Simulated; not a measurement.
System: cubic perovskite CsHgBr3 (idealised or unconfirmed structure). Method: HSE06 (PAW).

Run with plane-wave cutoff 460 eV, 6×6×6 k mesh, Fermi–Dirac smearing 0.05 eV, scalar-relativistic PAW data made under PBE.

Computed at the level's own relaxed cell.

Question: Give the computed volume per atom, bulk modulus, equilibrium lattice constant a and pressure derivative B′ of the bulk modulus.

Answer: 
- volume per atom = 35.42 Å³/atom
- bulk modulus = 26.5 GPa
- equilibrium lattice constant a = 5.616 Å
- pressure derivative B′ of the bulk modulus = 5.2

The run finds no gap.

Note: the relaxation could not lower the start's symmetry, so the cell can be a saddle point above a distorted one.

Spin–orbit coupling is not included; it can open a gap where bands touch, and shift volumes and moduli.

Static lattice: no zero-point or thermal effects.
